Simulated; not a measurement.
This concerns the energy of configuration A over configuration B. The value is E(A) − E(B).

Cell A: a slab of Cu (fcc, Fm-3m) cut along (100), 36 atoms, square cell of 5.13 Å (26.3 Å²), symmetry P4mm within 0.02 Å, 14.4 Å thick under 16 Å of vacuum, in-plane vectors held at the crystal's; planes from bottom to top: Cu4 × 8 | Mn2Cu2, its two faces unlike (dipole correction applied); added, foreign or displaced atoms, within the planes: two times Mn bound to 8 Cu at 2.52–2.57 Å; spin state with PBE: run without spin, k-point mesh 7×7×1.
```yaml
crystal:
  lattice:
    - [5.13214, 0.00000, 0.00000]
    - [0.00000, 5.13214, 0.00000]
    - [0.00000, 0.00000, 30.81747]
  atoms:
    - { symbol: Cu, position: [0.00000, 0.00000, 0.26209] }
    - { symbol: Cu, position: [0.50000, 0.00000, 0.26208] }
    - { symbol: Cu, position: [0.00000, 0.50000, 0.26208] }
    - { symbol: Cu, position: [0.50000, 0.50000, 0.26209] }
    - { symbol: Cu, position: [0.25000, 0.25000, 0.31917] }
    - { symbol: Cu, position: [0.75000, 0.25000, 0.31917] }
    - { symbol: Cu, position: [0.25000, 0.75000, 0.31917] }
    - { symbol: Cu, position: [0.75000, 0.75000, 0.31917] }
    - { symbol: Cu, position: [0.00000, 0.00000, 0.37816] }
    - { symbol: Cu, position: [0.50000, 0.00000, 0.37818] }
    - { symbol: Cu, position: [0.00000, 0.50000, 0.37818] }
    - { symbol: Cu, position: [0.50000, 0.50000, 0.37816] }
    - { symbol: Cu, position: [0.25000, 0.25000, 0.43697] }
    - { symbol: Cu, position: [0.75000, 0.25000, 0.43697] }
    - { symbol: Cu, position: [0.25000, 0.75000, 0.43697] }
    - { symbol: Cu, position: [0.75000, 0.75000, 0.43697] }
    - { symbol: Cu, position: [0.00000, 0.00000, 0.49564] }
    - { symbol: Cu, position: [0.50000, 0.00000, 0.49572] }
    - { symbol: Cu, position: [0.00000, 0.50000, 0.49572] }
    - { symbol: Cu, position: [0.50000, 0.50000, 0.49564] }
    - { symbol: Cu, position: [0.25000, 0.25000, 0.55442] }
    - { symbol: Cu, position: [0.75000, 0.25000, 0.55442] }
    - { symbol: Cu, position: [0.25000, 0.75000, 0.55442] }
    - { symbol: Cu, position: [0.75000, 0.75000, 0.55442] }
    - { symbol: Cu, position: [0.00000, 0.00000, 0.61306] }
    - { symbol: Cu, position: [0.50000, 0.00000, 0.61282] }
    - { symbol: Cu, position: [0.00000, 0.50000, 0.61282] }
    - { symbol: Cu, position: [0.50000, 0.50000, 0.61306] }
    - { symbol: Cu, position: [0.25000, 0.25000, 0.67225] }
    - { symbol: Cu, position: [0.75000, 0.25000, 0.67225] }
    - { symbol: Cu, position: [0.25000, 0.75000, 0.67225] }
    - { symbol: Cu, position: [0.75000, 0.75000, 0.67225] }
    - { symbol: Mn, position: [0.00000, 0.00000, 0.72884] }
    - { symbol: Cu, position: [0.50000, 0.00000, 0.72947] }
    - { symbol: Cu, position: [0.00000, 0.50000, 0.72947] }
    - { symbol: Mn, position: [0.50000, 0.50000, 0.72884] }
```

Cell B: a slab of Cu (fcc, Fm-3m) cut along (100), 36 atoms, square cell of 5.13 Å (26.3 Å²), symmetry P4mm within 0.02 Å, 14.6 Å thick under 16 Å of vacuum, in-plane vectors held at the crystal's; planes from bottom to top: Cu4 × 8 | Mn2Cu2, its two faces unlike (dipole correction applied); added, foreign or displaced atoms, within the planes: two times Mn bound to 8 Cu at 2.58–2.69 Å; spin state with PBE: parallel moments, net moment 8.5 μB a cell, k-point mesh 7×7×1.
```xyz
36
Lattice="5.1321 0.0000 0.0000 0.0000 5.1321 0.0000 0.0000 0.0000 30.8175" Properties=species:S:1:pos:R:3 pbc="T T T"
Cu     0.0000     0.0000     8.0562
Cu     2.5661     0.0000     8.0567
Cu     0.0000     2.5661     8.0567
Cu     2.5661     2.5661     8.0562
Cu     1.2830     1.2830     9.8165
Cu     3.8491     1.2830     9.8165
Cu     1.2830     3.8491     9.8165
Cu     3.8491     3.8491     9.8165
Cu     0.0000     0.0000    11.6380
Cu     2.5661     0.0000    11.6393
Cu     0.0000     2.5661    11.6393
Cu     2.5661     2.5661    11.6380
Cu     1.2830     1.2830    13.4530
Cu     3.8491     1.2830    13.4530
Cu     1.2830     3.8491    13.4530
Cu     3.8491     3.8491    13.4530
Cu     0.0000     0.0000    15.2631
Cu     2.5661     0.0000    15.2661
Cu     0.0000     2.5661    15.2661
Cu     2.5661     2.5661    15.2631
Cu     1.2830     1.2830    17.0755
Cu     3.8491     1.2830    17.0755
Cu     1.2830     3.8491    17.0755
Cu     3.8491     3.8491    17.0755
Cu     0.0000     0.0000    18.8838
Cu     2.5661     0.0000    18.8863
Cu     0.0000     2.5661    18.8863
Cu     2.5661     2.5661    18.8838
Cu     1.2830     1.2830    20.7089
Cu     3.8491     1.2830    20.7089
Cu     1.2830     3.8491    20.7089
Cu     3.8491     3.8491    20.7089
Mn     0.0000     0.0000    22.6922
Cu     2.5661     0.0000    22.4551
Cu     0.0000     2.5661    22.4551
Mn     2.5661     2.5661    22.6922
```

Plane-wave PAW calculations with the program, its PAW set soft_1, cutoff 420 eV, 500 eV for r2SCAN. The structures are at rest with PBE, within the held lattices; other levels are single points on them. Neutral cells; Fermi-Dirac smearing of at most 0.10 eV in the solids, energies taken to zero width. The lattices are those relaxed with PBE, so at other levels the solids can be strained, which adds to the spread. Larger cells are relaxed from a start prepared with the learned potential CHGNet, on a coarser mesh till forces fall under 0.03 eV/Å, which some starts already meet. A dispersion term (D3(BJ), or D4 for r2SCAN) was computed beside these levels and is taken off wherever the name lacks it. Space groups of crystals are read within 0.01 Å. Nuclei at rest; no vibrational terms. Cells are local rest points, mostly with their start's symmetry. Cell A was run without spin at both levels, which suppresses the moments of its Mn atoms, so the value compares a non-magnetic state with a magnetic one and isn't a difference of structure alone. Cell B's spin state is that reached from its starting moments, not a proven ground state. No correction for cell size. Cell A has symmetry P4mm within 0.02 Å and got no random move, so less symmetric positions, which may lie lower, weren't tried. Cell B has symmetry P4mm within 0.02 Å and got no random move, so less symmetric positions, which may lie lower, weren't tried.

### Question
What is the computed value (PBE)?

### Answer
3.80 eV for A less B, so B lies lower.

### Question
List the value at the remaining levels and say how far they part.

### Answer
```tsv
Level	value (eV)	less PBE
r2SCAN	6.18	2.38
```

The levels shown span 2.38 eV, from PBE (3.80) to r2SCAN (6.18).
